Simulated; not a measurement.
Structure of amorphous carbon (C$_{128}$) (periodic cell):

```xyz
128
Lattice="10.5589 0.1913 -0.0285 0.1911 10.3077 0.1309 -0.0284 0.1312 10.2819" Properties=species:S:1:pos:R:3 pbc="T T T"
C      2.3775     4.7523     1.3377
C      6.8971     3.7123     4.8395
C      8.5169     9.9253     3.8857
C      0.6638     7.1394     5.2301
C      4.0328     0.4064     8.1222
C      3.0750     9.2620     1.9453
C      3.3497     2.3760     3.9258
C      5.1398     5.4460     4.8332
C      8.5775     1.9818     4.5471
C      5.7993     4.3425     5.4678
C     10.4855     6.1014     4.3917
C      4.1884     8.6788     1.3237
C      8.8545     7.5129     3.4922
C      8.9330     8.8415     2.9994
C      2.8955     4.6446     9.3419
C      3.5191     3.9668     8.2762
C      9.8202     1.0762     6.9723
C      5.0537     1.7753     2.4700
C      8.0359    10.1900     1.1487
C     10.1799     2.2830     2.5986
C      0.6314     6.6763     0.6846
C      8.4364     4.1785     8.4965
C      8.7878     8.3868     7.4251
C      6.5044     8.2564     7.7324
C     10.4240     8.2424     5.7050
C      9.5464    10.4348     6.0299
C      9.4489     3.6717     0.4568
C      6.4971     3.2405     7.4843
C      8.9255     4.8145     1.1087
C      3.7256     5.7989     6.7978
C      7.6410     7.0155     1.0339
C      6.1588     9.8794     4.4834
C      2.3590     4.2136     2.7043
C      2.3645    10.2540     1.1701
C      5.1358     7.7758     1.9313
C      4.7219     0.2364     4.4873
C      6.3151     5.0490     2.8224
C      3.2309     4.0496     0.3349
C      6.9178     0.2415     2.0595
C      1.0472     9.2085     7.8296
C      0.5398     1.7117     0.5376
C      2.5423     0.2939     9.9608
C      9.2187     6.1049     5.2430
C      0.1273     3.0482     8.6031
C      2.8196     8.8432     3.3039
C      7.7363     5.6709     0.9681
C      5.3722     5.8436     3.5008
C      1.0596     7.8865     8.5638
C      5.4508     3.9753     6.7585
C      4.6815     7.0545     3.0288
C      0.5898     4.5732     4.8055
C     10.5683     4.4039     6.1445
C      9.5567     9.0090     6.3229
C      4.3908     1.3697     3.7234
C      7.6609     2.6436     5.4204
C      8.5066     5.1844     7.4413
C      7.2442     4.2427     3.5928
C      6.2636     4.9559     9.3343
C      8.8744     0.5498     4.7218
C      2.4629     6.4870     7.0379
C      1.1938     0.5620     4.0490
C      8.2259     0.8891     8.8699
C      5.7075     4.4991     0.3662
C      5.9415     9.2278     6.8842
C      5.7301     8.2035    10.0714
C      0.2140     7.5735     9.7383
C      4.8290    10.0429     7.0431
C      3.1542     6.9270     4.8754
C      6.2572     7.6111     1.0124
C      8.3262     7.1230     4.7474
C      7.4122     0.8039    10.0722
C      3.5998     2.5445     8.1458
C      9.4366     8.0287     9.8221
C      9.2299     5.0481     2.4840
C      6.2776     1.4606     0.2451
C      4.5891     3.3713     0.5441
C      8.8339     9.0904     1.5967
C      5.2238     2.2885     9.8857
C      1.7347     5.8022     0.5234
C      7.3756     7.8174     5.5668
C     10.5552    10.3923     8.1470
C      6.0276     1.1979     1.6489
C      0.6069     1.0496     2.8123
C      9.1452     2.7255     3.4931
C      9.5353     3.7940     9.2749
C      2.1441     5.8483     9.4308
C      4.5608     9.0457    10.2574
C      2.8215     9.6026     5.6880
C      2.2095     9.7086     4.3077
C     10.1794     2.7028     1.2099
C      0.8598     2.0572     9.4436
C      2.0335     6.9825     5.7440
C      8.4184     1.6155     7.6157
C      8.9706     8.7954     8.7222
C      7.1551    10.1320     3.5274
C      3.4330     3.3043     2.8254
C      3.8573     9.9607     9.4983
C      6.5103     8.9371     5.5304
C      6.9740     3.8720     8.6468
C      4.0961    10.0892     5.7712
C      8.5883     3.9904     3.2273
C      4.6274     1.8266     8.6689
C      7.5874     7.5101     7.0196
C      1.3549     1.5778     5.2574
C      1.8821     6.7458     8.3229
C      6.2091     7.5895     8.8988
C      4.4408     2.9175     1.9516
C      4.1293     6.1070     5.5046
C      4.3106     4.6464     7.3551
C      6.4652     5.0000     1.3720
C      3.4958     7.5996     3.6924
C      7.5458     6.1648     7.6294
C      1.5741     3.9300     4.0397
C      9.4308     5.2754     6.3599
C      2.7262     1.3428     7.7926
C      0.3277     3.1590     7.1313
C     10.1821     6.9997     1.5901
C      1.8806     9.8065     6.8391
C      0.4693     1.8009     6.5271
C      8.9826     7.7609     0.9152
C      1.1357     0.7861     1.4685
C      7.4926     2.3949     6.8296
C      6.6392     6.1932     8.7572
C      2.1504     2.6671     4.5831
C      1.9454     1.2329     9.0779
C      9.7756     6.4020     2.9231
C      1.7243     1.0169     6.6533
C      9.4389    10.1532     8.8993
```

The numbers are results of PBE-D3(BJ), scalar-relativistic without spin-orbit coupling (plane waves to 420 eV, PAW), not measurements. In the spin-polarised cell the level spacing at the Fermi energy can part levels of unlike spin.

It comes from a melt-quench run on a machine-learned potential (CHGNet), relaxed afterwards by DFT. The hot cell started wider than the set density and was brought back towards it in steps. It is the lowest in DFT energy of 4 quenches. It is a model cell: composition and starting density were chosen by hand, and all elements were melted together. The geometry includes D3(BJ) dispersion. A short ab initio anneal came between quench and relaxation. Its density started from a set value of 2.80 and ended at 2.28 g/cm³. The quench (nominally 430 K/ps over its main leg) was far faster than any real one, so the model tends to hold more defects than a real film. One small periodic cell is one sample of the glass; other quenches scatter about these values. Volume and shape were free in the relaxation. On a 2×2×2 Γ-centred mesh force components of up to 0.18 eV/Å stay, since the relaxation ran on one k-point at (1/4, 1/4, 1/4).

Cut-offs for bonds: C-C 1.78 Å.

Problem. Give the coordination numbers, mean bond lengths and angles.

Solution. 
The mean coordination of C is 3.08 (1 with 2, 116 with 3, 11 with 4). The mean C-C bond is 1.455 Å (spread 0.062 Å, 197 counted) and the bond angle at C is mean 117.8°, spread 11.7°.

Problem. Which atoms depart from the most common coordination of their element?

Solution. C5 has 4 (C97 1.50 Å, C67 1.51 Å, C102 1.63 Å, C115 1.64 Å); C11 has 4 (C43 1.53 Å, C51 1.54 Å, C4 1.65 Å, C126 1.66 Å); C17 has 4 (C26 1.51 Å, C81 1.54 Å, C119 1.59 Å, C93 1.63 Å); C25 has 2 (C53 1.31 Å, C4 1.31 Å); C76 has 4 (C107 1.49 Å, C38 1.53 Å, C63 1.60 Å, C78 1.67 Å); C103 has 4 (C112 1.48 Å, C24 1.50 Å, C80 1.50 Å, C23 1.54 Å); C104 has 4 (C124 1.51 Å, C127 1.55 Å, C119 1.56 Å, C61 1.59 Å); C115 has 4 (C125 1.51 Å, C72 1.53 Å, C127 1.55 Å, C5 1.64 Å); C119 has 4 (C127 1.49 Å, C116 1.49 Å, C104 1.56 Å, C17 1.59 Å); C120 has 4 (C73 1.46 Å, C77 1.50 Å, C31 1.54 Å, C117 1.57 Å); C126 has 4 (C117 1.52 Å, C74 1.52 Å, C13 1.55 Å, C11 1.66 Å); C127 has 4 (C119 1.49 Å, C118 1.52 Å, C104 1.55 Å, C115 1.55 Å).
